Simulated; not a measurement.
## Thickness series in Pb

Consider Pb in the fcc (Cu type) structure (space group Fm-3m, No. 225; a = 4.991 Å). Axes: x, y, z lie along the cube axes.

Free-standing slabs (1 atom(s) a layer) normal to [111] with 15 Å of vacuum; in-plane cell held at bulk.

The values are results of plane-wave PAW DFT at the r2SCAN level (unnamed code 500 eV), no spin-orbit coupling, not measurements.

Notes on the quantities. layer's space group: with vacuum; excess energy per area of both faces: slab less bulk energy over the cell's area: twice a surface energy; uncertain by up to 0.1 J/m².

| change | layer's space group | excess energy per area of both faces | thickness between the outermost nuclei |
|---|---|---|---|
| 1 layer | P6/mmm (No. 191) | – | – |
| 2 layers | P-3m1 (No. 164) | ? | 2.59 Å |
| 3 layers | P-3m1 (No. 164) | ? | 5.46 Å |
| 4 layers | P-3m1 (No. 164) | ? | 8.46 Å |
| 5 layers | P-3m1 (No. 164) | 0.6 J/m² | 11.16 Å |
| 6 layers | P-3m1 (No. 164) | 0.6 J/m² | 14.32 Å |
| 7 layers | P-3m1 (No. 164) | 0.6 J/m² | 16.95 Å |

**Question.** What belongs in the blanks?

**Answer.** 
- 2 layers, excess energy per area of both faces: 0.42 J/m²
- 3 layers, excess energy per area of both faces: 0.74 J/m²
- 4 layers, excess energy per area of both faces: 0.54 J/m²

Slab and bulk use different k-meshes, which limits the precision of the excess energy. No phonon test of stability was made.
